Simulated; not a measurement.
Start from Ir in the fcc (Cu type) structure (space group Fm-3m, No. 225; a = 3.872 Å; relaxed with 0.1 eV smearing). Axes: x, y, z lie along the cube axes.

The values are results of PBE (PAW; 420 eV plane waves; scalar-relativistic without spin-orbit coupling), not measurements.

One thing is altered: biaxial strain −2.50 %, plane normal [001], relaxed out of plane (Cartesian); in-plane vectors clamped, the third vector and the atoms free.

### Question
What does the calculation give for the ratio −ε⊥/ε∥ after the change?

### Answer
The ratio −ε⊥/ε∥ is 0.81.

### Question
What happens to the energy relative to the base?

### Answer
The energy rises by 39 meV/atom.

No phonon test of stability was made. All final runs are without spin polarisation.
